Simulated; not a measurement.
The parent structure is CrGe in the rock salt structure (space group Fm-3m, No. 225; ferromagnetic; a hypothetical phase, not in the database extracts checked; relaxed with 0.1 eV smearing).

```
CrGe
1.0
    0.00000     2.46790     2.46790
    2.46790     0.00000     2.46790
    2.46790     2.46790     0.00000
Ge Cr
1 1
Direct
  0.00000   0.00000   0.00000
  0.50000   0.50000   0.50000
```

Cartesian axes are those of the cell as printed.

Method: plane-wave PAW DFT at the PBEsol level (unnamed code 420 eV), no SOC.

Base values:

```
Property                               Value
-----------------------------  -------------
Shortest interatomic distance        2.468 Å
Magnetic state                 ferromagnetic
```

Now apply this change: uniaxial strain ε_zz = −2.57 %, all other strain components held at zero, atoms relaxed at fixed cell.

Q: Predict the new stress.

A: The stress (xx, yy, zz, yz, xz, xy; compression positive) amounts to (1.6, 1.6, 7.7, 0.0, 0.0, 0.0) GPa.

Q: What does the calculation give for the energy relative to the base after the change?

A: The energy rises by 8.7 meV/atom.

Q: Estimate the effect on the magnetic state.

A: The magnetic state remains ferromagnetic.

The magnetic state is the one reached from the starting moments; the real material's order can differ, and small cells can't hold many antiferromagnetic ones. Stability against distortions was not tested.
